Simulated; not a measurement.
**Short convergence ladders for the (100) slab of IrW (cut from a parent of space group no. 51; 8 atoms in the cell)**

```yaml
crystal:
  lattice:
    - [2.78128, 0.00000, 0.00000]
    - [0.00000, 4.83960, 0.00000]
    - [0.00000, 0.00000, 20.72431]
  atoms:
    - { symbol: Ir, position: [0.50000, 0.32243, 0.33777] }
    - { symbol: Ir, position: [0.50000, 0.67757, 0.44592] }
    - { symbol: W, position: [0.00000, 0.82738, 0.33777] }
    - { symbol: W, position: [0.00000, 0.17262, 0.44592] }
    - { symbol: Ir, position: [0.50000, 0.32243, 0.55408] }
    - { symbol: Ir, position: [0.50000, 0.67757, 0.66223] }
    - { symbol: W, position: [0.00000, 0.82738, 0.55408] }
    - { symbol: W, position: [0.00000, 0.17262, 0.66223] }
```

Base method: PBEsol, default PAW files made with PBE (plane waves).

Base settings: basis.ecutwfc = 420 eV; kpoints.mp_grid.grid = 7 3 1; hamiltonian.xc = pbesol; hamiltonian.pseudopotentials = {kind: paw} (the program's default PAW files); scf.occupations.method = gaussian; scf.occupations.width = 0.1 eV.

The count of work is k-points × plane waves × bands × iterations; it is no time. 

**The vacuum**

The mesh stays at the base's, so the ladder's end is converged at best in this setting alone.

Only quantities that move along the ladder and can be compared are tabulated.

| vacuum between outermost atoms (Å) | free energy less the last step's (meV/atom) | largest difference of a force vector from the last step's (eV/Å) | count of work / last |
|---|---|---|---|
| 3.0 | -396.72 | 1.838 | 0.21 |
| 4.0 | -110.34 | 0.546 | 0.29 |
| 5.0 | -19.86 | 0.201 | 0.32 |
| 6.0 | -1.56 | 0.047 | 0.35 |
| 7.0 | 0.08 | 0.013 | 0.37 |
| 8.0 | 0.09 | 0.004 | 0.40 |
| 10.0 | 0.03 | 0.000 | 0.46 |
| 12.0 | 0.01 | 0.000 | 0.51 |
| 14.0 | 0.00 | 0.000 | 0.57 |
| 17.0 | -0.01 | 0.000 | 0.65 |
| 20.0 | 0.01 | 0.000 | 0.73 |
| 25.0 | 0.00 | 0.000 | 0.86 |
| 30.0 | 0.00 | 0.000 | 1.0 |

Smallest vacuum between outermost atoms (Å) that holds the free energy within 0.5 meV/atom of the last step, with all finer ones: 7.0, at 0.37 of the last step's count of work; the step before is off by 1.6 meV/atom.

Smallest vacuum between outermost atoms (Å) that holds the forces within 0.005 eV/Å of the last step, with all finer ones: 8.0, at 0.40 of the last step's count of work; the step before is off by 0.013 eV/Å.

**The plane-wave cutoff**

The mesh stays at the base's, so the ladder's end is converged at best in this setting alone.

Only quantities that move along the ladder and can be compared are tabulated.

| basis.ecutwfc | free energy less the last step's (meV/atom) | largest difference of a force vector from the last step's (eV/Å) | count of work / last |
|---|---|---|---|
| 210 eV | 4992.01 | 0.647 | 0.14 |
| 250 eV | 1054.31 | 0.244 | 0.16 |
| 295 eV | 143.01 | 0.020 | 0.21 |
| 355 eV | 6.10 | 0.002 | 0.28 |
| 420 eV | 1.77 | 0.001 | 0.36 |
| 505 eV | 0.41 | 0.000 | 0.46 |
| 630 eV | 0.10 | 0.000 | 0.65 |
| 840 eV | 0.00 | 0.000 | 1.0 |

Coarsest basis.ecutwfc that holds the free energy within 5 meV/atom of the last step, with all finer ones: 420 eV, at 0.36 of the last step's count of work; the step before is off by 6.1 meV/atom.

Coarsest basis.ecutwfc that holds the forces within 0.01 eV/Å of the last step, with all finer ones: 355 eV, at 0.28 of the last step's count of work; the step before is off by 0.020 eV/Å.

On the base run: the starting cell comes from a database of computed structures (which also holds hypothetical and non-ambient phases and stackings), without a prior relaxation at this level. The slab is cut from that crystal, and its faces are unrelaxed. Its lattice was rescaled by up to half a per cent. Spin polarisation is off. In the base run, forces exceed 1 eV/Å. Without a gap this mesh is coarse (it stands for a supercell whose shortest in-plane vector is 15 Å).

Left out of this page: 1 run of the series outside the window shown, repeating another row's setting, or not comparable.

Keys are those of the program.
